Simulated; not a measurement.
```xyz
32
Lattice="-6.1436 6.1441 6.1436 6.1436 -6.1441 6.1436 6.1436 6.1440 -6.1436" Properties=species:S:1:pos:R:3 pbc="T T T"
Pb     6.1495     3.0720    -3.0718
Sn     6.1511    -0.0079    -0.0002
Sn     6.1356    -3.0721     3.0722
Pb     3.0718     6.1440    -3.0826
Sn    -0.0075     0.0079    -0.0002
Pb     3.0660     3.0655     0.0045
Sn     3.0718     0.0000     3.0731
Pb     6.1376     3.0720     3.0718
Sn     3.0797    -3.0794     6.1344
Pb    -0.0067     6.1382    -0.0001
Sn     0.0080     3.0721     3.0722
Sn     3.0718     6.1440     3.0886
Pb     0.0066     0.0058     6.1435
Sn     3.0639     3.0794     6.1344
Pb    -3.0718     6.1441     3.0730
Pb    -3.0660     3.0786     6.1481
Se     3.0718     0.0000     6.1050
Se    -3.0333     3.0719     3.0343
Se     3.0718     6.1440     0.0389
Se     0.0365     3.1085     6.1430
Se     3.0353     3.0722     3.1094
Se    -0.0375     0.0373     9.2532
Se    -0.0385     9.2546    -0.0003
Se     3.0718     0.0000     0.0366
Se     0.0374     6.1067     3.1096
Se     3.1083    -3.0722     3.1094
Se     9.2154     0.0000    -0.0365
Se    -0.0365     3.0355    -0.0006
Se     3.0333     3.0721    -3.1092
Se     0.0372     0.0374     3.0349
Se     6.1820     3.0335    -0.0003
Se     6.1064    -0.0374     3.0349
```

The mixing enthalpy is taken against the end members in the rock salt type (which need not be the stable form of SnSe), relaxed in the same cell and mesh, with SnSe held in the symmetric form, which may not be a minimum.

Computed with PBE (plane waves to 420 eV, PAW). Scalar-relativistic, without spin–orbit coupling; with elements this heavy it can move edges by tenths of an eV. Its k-point mesh 3×3×3, Fermi–Dirac width 0.01 eV.

### Question
Give the composition and order of this alloy cell, and its volume, bond lengths, mixing enthalpy and gap.

### Answer
A 32-atom cell of (Pb,Sn)Se started in the rock salt structure, site fractions Pb 0.500, Sn 0.500, short-range order 0.00 among the nearest mixed sites (0 is random, a negative value favours unlike neighbours), space group C2 at the end.
| Property | Result |
|---|---|
| volume per atom | 28.99 Å³ |
| Pb–Se bonds | 3.097 Å on average, from 3.065 to 3.121 (48) |
| Se–Sn bonds | 3.047 Å on average, from 3.018 to 3.080 (48) |
| mixing enthalpy per site of the mixed sublattice | 7 meV |
| departure of the mean lattice parameter from Vegard's line | under 0.15 %, inside the noise of the relaxations |
| PBE gap over the mesh and listed points off it | 0.05 eV |
